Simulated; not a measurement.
Starting geometry of a relaxation of a model of amorphous Si30N42 on fcc Rh (111), as a machine-learned potential (CHGNet) left it. It is a model cell: composition and starting density were chosen by hand.

```
Rh8N7Si5
1.0
    8.12466     0.00000     0.00000
    0.00000     9.38155     0.00000
    0.00000     0.00000    20.26486
Rh Si N
48 30 42
Direct
  0.99080   0.15818   0.00944
  0.16464   0.40114   0.00728
  0.00888   0.64994   0.01863
  0.17197   0.91847   0.01636
  0.33336   0.16325   0.01625
  0.49945   0.41102   0.01764
  0.33333   0.65822   0.98905
  0.50121   0.91518   0.01430
  0.66426   0.15755   0.00916
  0.82780   0.41647   0.99984
  0.66332   0.66269   0.01716
  0.83910   0.90611   0.02137
  0.16173   0.08135   0.12502
  0.99801   0.33280   0.12044
  0.17737   0.57695   0.12291
  0.00628   0.82873   0.12812
  0.50412   0.08153   0.12459
  0.33394   0.32906   0.12561
  0.50023   0.58069   0.12509
  0.33755   0.82384   0.12099
  0.83382   0.08418   0.12787
  0.67514   0.32892   0.12149
  0.83277   0.58147   0.12275
  0.66514   0.83190   0.13006
  0.00054   0.00093   0.23583
  0.16150   0.24734   0.23237
  0.99782   0.49797   0.23106
  0.16888   0.74285   0.23694
  0.33458   0.99513   0.22929
  0.50821   0.25129   0.23284
  0.33435   0.49879   0.23533
  0.49636   0.74560   0.23908
  0.65915   0.00239   0.23794
  0.83604   0.24447   0.24546
  0.67102   0.49708   0.23250
  0.83653   0.74891   0.23580
  0.00178   0.17475   0.37409
  0.15862   0.41079   0.33651
  0.99741   0.66429   0.34936
  0.17229   0.91076   0.34256
  0.34434   0.17060   0.33600
  0.50265   0.41892   0.33985
  0.32104   0.64823   0.35920
  0.50006   0.91091   0.35037
  0.66219   0.16834   0.36975
  0.83151   0.41979   0.34872
  0.66735   0.66452   0.34449
  0.83243   0.92992   0.34271
  0.28744   0.04132   0.64504
  0.42014   0.73866   0.64767
  0.92055   0.88122   0.79736
  0.30606   0.97718   0.80790
  0.51431   0.39854   0.79279
  0.13023   0.39364   0.74474
  0.44863   0.20798   0.71446
  0.89961   0.05270   0.60599
  0.57678   0.83944   0.90009
  0.12572   0.29545   0.59384
  0.80451   0.28597   0.51347
  0.80873   0.75666   0.66232
  0.30053   0.54842   0.53516
  0.07854   0.21149   0.85905
  0.54197   0.69589   0.44801
  0.13337   0.70733   0.75942
  0.98155   0.51407   0.60359
  0.66169   0.02720   0.47142
  0.46332   0.25676   0.55626
  0.35611   0.26773   0.91264
  0.79199   0.03360   0.88738
  0.64949   0.55229   0.56153
  0.64270   0.52431   0.88738
  0.00661   0.83536   0.43545
  0.51116   0.72393   0.76504
  0.32099   0.99426   0.46856
  0.81924   0.17984   0.74643
  0.01047   0.82105   0.93209
  0.11467   0.81464   0.57207
  0.04650   0.51569   0.87987
  0.35532   0.60655   0.45665
  0.27022   0.12415   0.85962
  0.81147   0.03546   0.80046
  0.13395   0.86605   0.80927
  0.32355   0.69175   0.72227
  0.70076   0.63226   0.49047
  0.12169   0.63060   0.56735
  0.84290   0.48229   0.90479
  0.43858   0.17286   0.63162
  0.63143   0.36661   0.54727
  0.92971   0.75983   0.73331
  0.12374   0.65863   0.92582
  0.08641   0.40998   0.66178
  0.29064   0.36316   0.54868
  0.99997   0.26561   0.78164
  0.49828   0.88576   0.45243
  0.20866   0.08238   0.40313
  0.60454   0.78234   0.68970
  0.11423   0.11516   0.60695
  0.83581   0.83878   0.87786
  0.47297   0.85663   0.82468
  0.62661   0.26509   0.75420
  0.33519   0.05107   0.72997
  0.34004   0.35453   0.74850
  0.82559   0.12225   0.67178
  0.55146   0.66845   0.92944
  0.79851   0.58955   0.62364
  0.92387   0.86565   0.60571
  0.45655   0.60763   0.59029
  0.96428   0.36973   0.55058
  0.51210   0.37176   0.87829
  0.14986   0.89127   0.49562
  0.59249   0.56996   0.80045
  0.94416   0.13930   0.91456
  0.46356   0.11569   0.50090
  0.09585   0.54343   0.79565
  0.29441   0.87068   0.61494
  0.79650   0.10539   0.53225
  0.60381   0.01923   0.92642
  0.81370   0.90981   0.43958
  0.82330   0.28438   0.42345
  0.15888   0.36303   0.90051
```

These are PBE, scalar-relativistic without spin-orbit coupling (plane waves to 420 eV, PAW) values and carry that method's errors. Sampling: a 2×2×1 Γ-centred mesh; Fermi-Dirac width 0.1 eV; no spin polarisation. The cell may change along c alone.

Bonds are counted up to Rh-Rh 3.12 Å, Rh-Si 2.78 Å, Rh-N 2.56 Å, Si-Si 2.60 Å, Si-N 2.14 Å, N-N 1.70 Å. Two cations that share two anions don't count as bonded, nor two that share one unless they lie closer than Rh-Rh 3.04 Å, Rh-Si 2.71 Å, Si-Si 2.38 Å.

Task: What does the relaxation do?

Result: The energy falls by 16 meV/atom in 17 steps, and the largest force component goes from 1.26 to 0.022 eV/Å. The calculation finished and met its thresholds. The volume changes by -0.6 %, to 1535.4 Å³ (the energy change holds a step of up to some meV/atom where a fresh plane-wave basis is taken at the new cell). Stress components of up to 2.3 GPa stay. Mean coordination at one set of cut-offs (metal atoms count anions alone where O, N, F or Cl are present; crystal and film together): Rh 0.38 to 0.40, Si 4.17 to 4.17, N 3.12 to 3.19.

Task: Which 6 atoms move most, and how (Å, apart from the cell's own change and a common shift)?

Result: 
```
atom     dx     dy     dz
----  -----  -----  -----
Si76   0.36   0.03  -0.36
N117   0.34  -0.28   0.27
Si57   0.28  -0.11  -0.06
N82    0.00  -0.02   0.25
Rh9   -0.04   0.08   0.21
Rh37  -0.01  -0.01  -0.21
```
